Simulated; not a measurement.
## SnS under a change: holes 7.0×10^21 cm⁻³

Take SnS in the rock salt structure (space group Fm-3m, No. 225; a = 5.744 Å) as the base.

It is then changed as follows: 0.332 holes added to each cell, a density of 7.0×10^21 cm⁻³, with a uniform compensating background at fixed cell and a 300 K Fermi–Dirac width.

Method: PBEsol, no SOC. Γ-centred 23×23×23 mesh, Fermi–Dirac width 0.0259 eV.

| quantity | base | changed | shift |
|---|---|---|---|
| Fermi level relative to the highest valence level sampled (positive inside the band; rounded to 0.05 eV) | – | +0.80 eV | – |

Final structure:

```
SnS
1.0
    0.00000     2.87186     2.87186
    2.87186     0.00000     2.87186
    2.87186     2.87186     0.00000
Sn S
1 1
Direct
  0.50000   0.50000   0.50000
  0.00000   0.00000   0.00000
```
Cell charge +0.331602.

Carriers are added with a uniform compensating background; total energy and stress of such cells depend on the potential's zero and are not compared; many-body gap narrowing is missing at this level. The valence band's true maximum lies between the sampled k-points, so the Fermi level's depth below it is somewhat larger than the value given. Stability against distortions was not tested.
